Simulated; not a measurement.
SiS2 (I-42d, No. 122, 6 atoms in the cell; start COD 1528804; the formula has other measured phases), treated with PBEsol (plane waves, PAW).

Numerical settings: plane-wave cutoff 520 eV, 10×10×10 k mesh, Fermi–Dirac smearing 0.01 eV, scalar-relativistic PAW data made under PBE.

Cell (relaxed at this level):

```
S2Si
1.0
   -2.75061     2.75061     4.30328
    2.75061    -2.75061     4.30328
    2.75061     2.75061    -4.30328
S Si
4 2
Direct
  0.37500   0.35019   0.47519
  0.64981   0.12500   0.02481
  0.87500   0.89981   0.52481
  0.10019   0.62500   0.97519
  0.00000   0.00000   0.00000
  0.75000   0.25000   0.50000
```

Task: What does this level give for the band gap and smallest direct gap on the k points sampled?

Result: 
- band gap = 2.90 eV (indirect)
- smallest direct gap on the k points sampled = 3.01 eV

Note: the relaxation could not lower the start's symmetry, so a distorted cell can lie lower.

Computed values are for the static lattice.
